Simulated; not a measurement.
Start of a relaxation of (MgTe)3/(CdSe)3 zinc blende (110) superlattice on GaSb (MgTe and CdSe held in this type, which need not be the stable form) (the substrate's cell is 0.3 % off cubic on its mesh, so the two in-plane strains differ):

```yaml
crystal:
  lattice:
    - [4.39963, 0.00000, 0.00000]
    - [0.00000, 6.20110, 0.00000]
    - [0.00000, 0.00000, 13.70393]
  atoms:
    - { symbol: Mg, position: [0.00000, 0.00000, 0.00000] }
    - { symbol: Te, position: [0.50000, 0.25000, 0.00000] }
    - { symbol: Mg, position: [0.50000, 0.50000, 0.17325] }
    - { symbol: Te, position: [0.00000, 0.75000, 0.17325] }
    - { symbol: Mg, position: [0.00000, 0.00000, 0.34650] }
    - { symbol: Te, position: [0.50000, 0.25000, 0.34650] }
    - { symbol: Cd, position: [0.50000, 0.50000, 0.51316] }
    - { symbol: Se, position: [0.00000, 0.75000, 0.51316] }
    - { symbol: Cd, position: [0.00000, 0.00000, 0.67325] }
    - { symbol: Se, position: [0.50000, 0.25000, 0.67325] }
    - { symbol: Cd, position: [0.50000, 0.50000, 0.83333] }
    - { symbol: Se, position: [0.00000, 0.75000, 0.83333] }
```

These are PBE (plane waves to 420 eV, PAW) values and carry that method's errors. Scalar-relativistic, without spin–orbit coupling. Its k-point mesh 6×4×2, Fermi–Dirac width 0.01 eV.

Held fixed: cell quantities a, b, angles; free forces relaxed under 0.02 eV/Å.

What does it relax into, and how much energy is released?

The energy falls by 0.226 eV, and the end has space group Pmm2, which the start had and the run cannot lower.

```yaml
crystal:
  lattice:
    - [4.39963, 0.00000, 0.00000]
    - [0.00000, 6.20110, 0.00000]
    - [0.00000, 0.00000, 13.73065]
  atoms:
    - { symbol: Mg, position: [0.00000, 0.97624, 0.99420] }
    - { symbol: Te, position: [0.50000, 0.24700, 0.99998] }
    - { symbol: Mg, position: [0.50000, 0.48277, 0.17325] }
    - { symbol: Te, position: [0.00000, 0.75374, 0.17325] }
    - { symbol: Mg, position: [0.00000, 0.97624, 0.35230] }
    - { symbol: Te, position: [0.50000, 0.24700, 0.34651] }
    - { symbol: Cd, position: [0.50000, 0.51155, 0.51477] }
    - { symbol: Se, position: [0.00000, 0.76020, 0.51377] }
    - { symbol: Cd, position: [0.00000, 0.01335, 0.67325] }
    - { symbol: Se, position: [0.50000, 0.26016, 0.67325] }
    - { symbol: Cd, position: [0.50000, 0.51155, 0.83173] }
    - { symbol: Se, position: [0.00000, 0.76020, 0.83273] }
```
